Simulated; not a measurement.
## H on the 1x1 (10-10) surface of wurtzite ZnO (cut with top plane O + Zn), one in a 2x1 cell, started at the site 'top O'

Host crystal: wurtzite ZnO, with a band gap (PBE, scalar-relativistic without spin-orbit coupling).

Method: r2SCAN, at the PBE geometry and the start's symmetry (plane waves to 500 eV, PAW).

Set-up: 33 atoms, 9.4 Å thick at the start under the adsorbate (thin: gaps and levels are the slab's own); mesh 3x4x1; 0.01 eV smearing; dipole correction on; single point; on the structure that PBE left under its start's symmetry; spin-polarised, no spin-orbit, no U, no dispersion correction. The starting moment vanished. The program's check for a lower electronic state was not made. At the end it is bonded to O. In PBE it is, or lies within 0.03 eV of, the lowest of the starts that converged; the order may differ at this level.

```json
{
 "adsorption energy against ½ H2(g) at the same level": "0.21 eV",
 "change_of_the_step_from_the_bottom_to_the_top_vacuum_level_against_the_clean_slab": "-1.60 eV",
 "height of the binding atom over the mean of the host atoms within 0.3 Å of the top one": "0.908 Å",
 "magnetic_moment_of_the_cell": "0.00 μB",
 "nearest_host_atoms_of_the_binding_atom": "O at 0.98 Å, Zn at 2.56 Å, Zn at 2.63 Å",
 "cost": "very roughly 12 core-minutes"
}
```

A negative adsorption energy means that the adsorbate is more stable on the surface than in its reference.
